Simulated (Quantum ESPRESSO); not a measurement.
# Worked example: self-consistent single point of Hf (Fm-3m, 1 atom in the cell) in Quantum ESPRESSO

Method: LDA (PZ), GBRV 1.5 ultrasoft (LDA) pseudopotentials (plane waves; Quantum ESPRESSO).

Input:

```fortran
&control
  calculation = 'scf',
  prefix = 'hf',
  outdir = './tmp',
  pseudo_dir = './',
  tprnfor = .true.,
  tstress = .true.,
/
&system
  ibrav = 0,
  nat = 1,
  ntyp = 1,
  ecutwfc = 40,
  ecutrho = 320,
  occupations = 'smearing',
  smearing = 'fd',
  degauss = 0.0036749,
/
&electrons
  conv_thr = 1e-10,
/
ATOMIC_SPECIES
Hf   178.4900  hf_lda_v1.uspp.F.UPF
CELL_PARAMETERS angstrom
   0.0000000000     2.2200000000     2.2200000000
   2.2200000000     0.0000000000     2.2200000000
   2.2200000000     2.2200000000     0.0000000000
ATOMIC_POSITIONS angstrom
Hf    0.0000000000    0.0000000000    0.0000000000
K_POINTS automatic
13 13 13  0 0 0
```

The program printed (abridged):

```
     Message from routine setup:
     using ibrav=0 with symmetry is DISCOURAGED, use correct ibrav instead
     G-vector sticks info
     --------------------
     sticks:   dense  smooth     PW     G-vecs:    dense   smooth      PW
     Sum         769     379    121                14211     5029     941

     bravais-lattice index     =            0
     lattice parameter (alat)  =       5.9329  a.u.
     unit-cell volume          =     147.6677 (a.u.)^3
     number of atoms/cell      =            1
     number of atomic types    =            1
     number of electrons       =        12.00
     number of Kohn-Sham states=           10
     kinetic-energy cutoff     =      40.0000  Ry
     charge density cutoff     =     320.0000  Ry
     scf convergence threshold =      1.0E-10
     mixing beta               =       0.7000
     number of iterations used =            8  plain     mixing
     Exchange-correlation= SLA  PZ   NOGX NOGC
                           (   1   1   0   0   0   0   0)

     crystal axes: (cart. coord. in units of alat)
               a(1) = (   0.000000   0.707107   0.707107 )
               a(2) = (   0.707107   0.000000   0.707107 )
               a(3) = (   0.707107   0.707107   0.000000 )

     reciprocal axes: (cart. coord. in units 2 pi/alat)
               b(1) = ( -0.707107  0.707107  0.707107 )
               b(2) = (  0.707107 -0.707107  0.707107 )
               b(3) = (  0.707107  0.707107 -0.707107 )

     ./hf_lda_v1.uspp.F.UPF
     Pseudo is Ultrasoft + core correction, Zval = 12.0
     Using radial grid of  921 points,  8 beta functions with:
     Q(r) pseudized with  6 coefficients,  rinner =    1.200   1.200   1.200
                                                       1.200   1.200   1.200
                                                       1.200

     atomic species   valence    mass     pseudopotential
     Hf               12.00   178.49000     Hf( 1.00)

     48 Sym. Ops., with inversion, found

   Cartesian axes

     site n.     atom                  positions (alat units)
         1        Hf     tau(   1) = (   0.0000000   0.0000000   0.0000000  )

     number of k points=    84  Fermi-Dirac smearing, width (Ry)=  0.0037
                       cart. coord. in units 2pi/alat
        k(    1) = (   0.0000000   0.0000000   0.0000000), wk =   0.0009103
        k(    2) = (   0.0543928   0.0543928  -0.0543928), wk =   0.0072827
        k(    3) = (   0.1087857   0.1087857  -0.1087857), wk =   0.0072827
   [... 81 lines left out ...]

     Dense  grid:    14211 G-vectors     FFT dimensions: (  36,  36,  36)

     Smooth grid:     5029 G-vectors     FFT dimensions: (  24,  24,  24)

     Initial potential from superposition of free atoms

     starting charge      10.0000, renormalised to      12.0000

     negative rho (up, down):  1.272E-01 0.000E+00

     Self-consistent Calculation

     iteration #  1     ecut=    40.00 Ry     beta= 0.70
     Davidson diagonalization with overlap
     ethr =  1.00E-02,  avg # of iterations =  2.1

     negative rho (up, down):  1.039E-01 0.000E+00

     total energy              =    -158.09538689 Ry
     estimated scf accuracy    <       2.33230328 Ry

     iteration #  2     ecut=    40.00 Ry     beta= 0.70
     Davidson diagonalization with overlap
     ethr =  1.00E-02,  avg # of iterations =  2.0

     negative rho (up, down):  1.085E-01 0.000E+00

     total energy              =    -158.57167044 Ry
     estimated scf accuracy    <       0.01532047 Ry

     iteration #  3     ecut=    40.00 Ry     beta= 0.70
     Davidson diagonalization with overlap
     ethr =  1.28E-04,  avg # of iterations =  1.9

     negative rho (up, down):  1.097E-01 0.000E+00

     total energy              =    -158.57222999 Ry
     estimated scf accuracy    <       0.00082129 Ry

   [... 3 blocks of this kind left out ...]

     iteration #  7     ecut=    40.00 Ry     beta= 0.70
     Davidson diagonalization with overlap
     ethr =  4.16E-10,  avg # of iterations =  2.0

     negative rho (up, down):  1.096E-01 0.000E+00

     total energy              =    -158.57236971 Ry
     estimated scf accuracy    <          8.1E-09 Ry

     iteration #  8     ecut=    40.00 Ry     beta= 0.70
     Davidson diagonalization with overlap
     ethr =  6.77E-11,  avg # of iterations =  2.0

     negative rho (up, down):  1.096E-01 0.000E+00

     End of self-consistent calculation

          k = 0.0000 0.0000 0.0000 (   609 PWs)   bands (ev):

   -46.9785 -15.2302 -15.2302 -15.2302   7.3600  15.9796  15.9796  15.9796
    18.8158  18.8158

          k = 0.0544 0.0544-0.0544 (   621 PWs)   bands (ev):

   -46.9746 -15.2849 -15.2372 -15.2372   7.5726  15.7706  16.0806  16.0806
    18.7063  18.7063

   [... 82 blocks of this kind left out ...]

     the Fermi energy is    14.6192 ev

!    total energy              =    -158.57236971 Ry
     estimated scf accuracy    <          3.3E-11 Ry
     smearing contrib. (-TS)   =      -0.00088976 Ry
     internal energy E=F+TS    =    -158.57147995 Ry

     The total energy is F=E-TS. E is the sum of the following terms:
     one-electron contribution =     -18.15879304 Ry
     hartree contribution      =      13.55667729 Ry
     xc contribution           =     -75.28164988 Ry
     ewald contribution        =     -78.68771432 Ry

     convergence has been achieved in   8 iterations

     negative rho (up, down):  1.096E-01 0.000E+00

     Forces acting on atoms (cartesian axes, Ry/au):

     atom    1 type  1   force =     0.00000000    0.00000000    0.00000000

     Total force =     0.000000     Total SCF correction =     0.000000

     negative rho (up, down):  1.096E-01 0.000E+00
          total   stress  (Ry/bohr**3)                   (kbar)     P=      -58.78
  -0.00039956   0.00000000   0.00000000          -58.78        0.00        0.00
   0.00000000  -0.00039956   0.00000000            0.00      -58.78        0.00
   0.00000000   0.00000000  -0.00039956            0.00        0.00      -58.78

   JOB DONE.
```

The run converged in 8 iterations. The cell is fcc hafnium, not the hcp phase that is stable at ambient conditions.

The starting cell comes from a database of published, mostly measured structures (it also holds non-ambient and calculated ones), without a prior relaxation at this level. With a pressure of about -6 GPa the cell is away from its equilibrium volume at this level.
